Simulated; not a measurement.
A self-consistent single point of BPO4 (P1, 6 atoms in the cell) with the unnamed code.

Computed with PBEsol, PAW files made with PBE (plane waves; the unnamed code).

The change in words: atoms moved at random. Reference geometry:
```yaml
crystal:
  lattice:
    - [-2.13000, 2.13000, 3.26259]
    - [2.13000, -2.13000, 3.26259]
    - [2.13000, 2.13000, -3.26259]
  atoms:
    - { symbol: B, position: [0.25000, 0.75000, 0.50000] }
    - { symbol: P, position: [0.00000, 0.00000, 0.00000] }
    - { symbol: O, position: [0.26534, 0.38482, 0.39680] }
    - { symbol: O, position: [0.61518, 0.01198, 0.88052] }
    - { symbol: O, position: [0.98802, 0.86854, 0.60320] }
    - { symbol: O, position: [0.13146, 0.73466, 0.11948] }
```

Reference input (self-consistent single point, DFT, PBEsol, plane waves, PAW files made with PBE): kpoints.mp_grid.grid = 6 6 6; hamiltonian.xc = pbesol; hamiltonian.pseudopotentials = {kind: paw} (the program's default PAW files); scf.occupations.method = fixed. This run's input differs from it in these lines:

Unnamed-code input:
```diff
@@ -6,8 +6,8 @@
   atoms:
-    - { symbol: B, position: [0.250000, 0.750000, 0.500000] }
-    - { symbol: P, position: [0.000000, 0.000000, 0.000000] }
-    - { symbol: O, position: [0.265340, 0.384820, 0.396800] }
-    - { symbol: O, position: [0.615180, 0.011980, 0.880520] }
-    - { symbol: O, position: [0.988020, 0.868540, 0.603200] }
-    - { symbol: O, position: [0.131460, 0.734660, 0.119480] }
+    - { symbol: B, position: [0.259080, 0.743170, 0.491730] }
+    - { symbol: P, position: [-0.021030, -0.017144, -0.036704] }
+    - { symbol: O, position: [0.274586, 0.395863, 0.423655] }
+    - { symbol: O, position: [0.621649, 0.018318, 0.896574] }
+    - { symbol: O, position: [0.984585, 0.868274, 0.604478] }
+    - { symbol: O, position: [0.131130, 0.741520, 0.120268] }
 kpoints:
```

Output (repeated stretches shortened):

```
SCF iter   1: F=—  HF=-3141.728758 eV  |F-HF|=—  |Δ(HF+E_count)|=         —  Δρ=1.37e-1  dr2=8.62e0  ethr=3.10e-3  ⟨swp⟩=5.6  Hψ=12747  notcnv=0  defer=407
all-band conjugate gradients solve this SCF's bands
preconditioner: auto → none
SCF iter   2: F=—  HF=-3139.420487 eV  |F-HF|=—  |Δ(HF+E_count)|=    2.31e0  Δρ=5.89e-2  dr2=8.53e-1  ethr=3.10e-3  ⟨swp⟩=4.6  Hψ=6815  notcnv=0  defer=441
SCF iter   3: F=—  HF=-3139.209049 eV  |F-HF|=—  |Δ(HF+E_count)|=   2.11e-1  Δρ=2.13e-2  dr2=1.06e-1  ethr=2.67e-3  ⟨swp⟩=2.1  Hψ=3936  notcnv=0  defer=418
   [... lines left out ...]
SCF iter   6: F=—  HF=-3139.215554 eV  |F-HF|=—  |Δ(HF+E_count)|=   1.51e-4  Δρ=3.06e-4  dr2=2.68e-5  ethr=3.28e-6  ⟨swp⟩=2.1  Hψ=3976  notcnv=0  defer=448
SCF iter   7: F=—  HF=-3139.215559 eV  |F-HF|=—  |Δ(HF+E_count)|=   4.33e-6  Δρ=1.13e-4  dr2=2.72e-6  ethr=8.39e-8  ⟨swp⟩=2.2  Hψ=3998  notcnv=0  defer=425
SCF iter   8: F=—  HF=-3139.215561 eV  |F-HF|=—  |Δ(HF+E_count)|=   2.57e-6  Δρ=3.67e-5  dr2=4.36e-7  ethr=8.50e-9  ⟨swp⟩=2.0  Hψ=3761  notcnv=0  defer=427
SCF iter   9: F=-3139.215561 eV  HF=-3139.215561 eV  |F-HF|=7.46e-9  |Δ(HF+E_count)|=   5.11e-8  Δρ=1.28e-5  dr2=4.57e-8  ethr=3.13e-10  ⟨swp⟩=16.4  Hψ=17813  notcnv=0
SCF 1 converged in 9 iterations: F = -3139.215561 eV  dr2 = 4.57e-8
Free energy (F): -3139.215561 eV
Internal energy: -3139.215561 eV  (E = F + TS)
E sigma→0 (E₀):  -3139.215561 eV
Fermi energy:    3.832752 eV
--- Forces (eV/Å), atoms counted from 1 ---
  atom   1  B      0.71466721    -0.38303473    -0.73543655
  atom   2  P      6.44793399     6.31944705    -0.35829301
  atom   3  O     -2.31463878    -0.87094595    -0.64251590
  atom   4  O      1.49507681    -3.12278483    -1.79625231
  atom   5  O     -4.93837565    -3.04125319     4.23492614
  atom   6  O     -1.40455428     1.09859188    -0.70250121
--- Stress (GPa, compression-positive) ---
       20.627847      -3.366899     -16.533356
       -3.366898      18.865410      -2.618031
      -16.533362      -2.618040      21.662534
  P = ⅓ Tr σ = 20.3853 GPa (203.853 kbar)
  The stress holds the Pulay correction. Without it, at fixed plane waves, as pw.x and ABINIT print it: P = 19.8820 GPa
```

The run converged in 9 iterations. Against the reference run the free energy goes up by 119 meV/atom, the pressure goes from 18.76 to 20.39 GPa, the largest force goes from 1.584 to 9.035 eV/Å and the gap on the mesh goes from 7.998 to 7.327 eV.

The starting cell comes from a database of computed structures (which also holds hypothetical and non-ambient phases and stackings), without a prior relaxation at this level. Its lattice was rescaled by a random factor within 2.5 % of one. For this run, on top of that: atoms moved at random. With a pressure of about 20 GPa the cell is away from its equilibrium volume at this level. Forces in this geometry exceed 1 eV/Å. The unnamed code's pressure includes its estimate of the finite-basis (Pulay) stress. Without the estimate this run gives 19.88 GPa.
